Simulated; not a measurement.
Run on VN (Fm-3m, 2 atoms in the cell): zone-centre phonon calculation.

Computed with PBEsol, default PAW files made with PBE (plane waves).

```
CELL_PARAMETERS angstrom
      0.00000     2.08035     2.08035
      2.08035     0.00000     2.08035
      2.08035     2.08035     0.00000
ATOMIC_POSITIONS crystal
  V  0.00000 0.00000 0.00000
  N  0.50000 0.50000 0.50000
```

Reference input (self-consistent single point, DFT, PBEsol, plane waves, default PAW files made with PBE): basis.ecutwfc = 30.9 Ry; kpoints.mp_grid.grid = 14 14 14; hamiltonian.xc = pbesol; hamiltonian.pseudopotentials = {kind: paw} (the program's default PAW files); scf.occupations.method = gaussian; scf.occupations.width = 0.0073 Ry. This run's input differs from it in these lines:

Input:
```diff
@@ -11,3 +11,3 @@
 kpoints:
-  mp_grid: { grid: [14, 14, 14] }
+  mp_grid: { grid: [12, 12, 12] }
 hamiltonian:
@@ -17,6 +17,5 @@
   occupations: { method: gaussian, width: 0.0073 Ry }
-output:
-  forces: true
-  eigenvalues: true
-  stress: true
+phonons:
+  method: dfpt
+  qmesh: [1, 1, 1]
```

Output, abridged:

```
SCF iter   1: F=—  HF=-3266.038000 eV  |F-HF|=—  |Δ(HF+E_count)|=         —  Δρ=1.36e-2  dr2=3.02e-2  ethr=1.77e-3  ⟨swp⟩=4.5  Hψ=22328  notcnv=0
all-band conjugate gradients solve this SCF's bands
automatic band count: the SCF goes on with 17 bands, as 13 were too few: the levels above may hold too much charge
preconditioner: auto → none
SCF iter   2: F=—  HF=-3266.032541 eV  |F-HF|=—  |Δ(HF+E_count)|=   5.46e-3  Δρ=8.58e-3  dr2=1.38e-2  ethr=1.68e-4  ⟨swp⟩=1.9  Hψ=4632  notcnv=0  defer=1
   [... lines left out ...]
SCF iter   4: F=—  HF=-3266.029416 eV  |F-HF|=—  |Δ(HF+E_count)|=   5.63e-5  Δρ=1.29e-4  dr2=2.84e-6  ethr=1.69e-6  ⟨swp⟩=1.6  Hψ=2623  notcnv=0  defer=5
SCF iter   5: F=—  HF=-3266.029411 eV  |F-HF|=—  |Δ(HF+E_count)|=   4.81e-6  Δρ=1.27e-5  dr2=1.89e-8  ethr=1.58e-8  ⟨swp⟩=1.8  Hψ=2677  notcnv=0  defer=5
SCF iter   6: F=—  HF=-3266.029413 eV  |F-HF|=—  |Δ(HF+E_count)|=   2.11e-6  Δρ=1.06e-6  dr2=1.35e-10  ethr=1.05e-10  ⟨swp⟩=2.8  Hψ=3733  notcnv=0  defer=5
SCF iter   7: F=-3266.029413 eV  HF=-3266.029413 eV  |F-HF|=0.00e0  |Δ(HF+E_count)|=  1.23e-11  Δρ=6.85e-8  dr2=5.07e-13  ethr=1.00e-12  ⟨swp⟩=8.0  Hψ=11981  notcnv=0
SCF 1 converged in 7 iterations: F = -3266.029413 eV  dr2 = 5.07e-13
DFPT response loops at Γ: preconditioner auto → Kerker (q_TF=auto, 2.728 Å⁻¹) (partly filled bands, converged f_vac=0.000) …
Free energy (F): -3266.029413 eV
Internal energy: -3266.022623 eV  (E = F + TS)
E sigma→0 (E₀):  -3266.026018 eV
Entropy (-TS):   -0.006790 eV (-3.395 meV/atom)
Fermi energy:    17.728780 eV
--- Phonons (Γ-DFPT): 2 representative perturbations + reference, on 163 of 1728 k-points (Σ response iterations 6) ---
   [... lines left out ...]
```

The run converged in 7 iterations. 

Summary of the result:
- Free energy E − TS (on the zero of these files) = -3266.0294 eV
- Fermi level (on the code's own zero) = 17.73 eV
- Zone-centre frequencies (cm⁻¹; negative means imaginary) = 0, 0, 0, 292, 292, 292

The starting cell has typed, rounded lattice constants, without a prior relaxation at this level. It is strongly stretched at this level: the reference run gives a pressure of -19 GPa (positive means compression), so the optical frequency is that of a cell under tension, not of VN at its PBEsol equilibrium. Its convergence with the k-mesh was not tested. Spin polarisation is off, so a magnetic state, if there is one, cannot be reached.
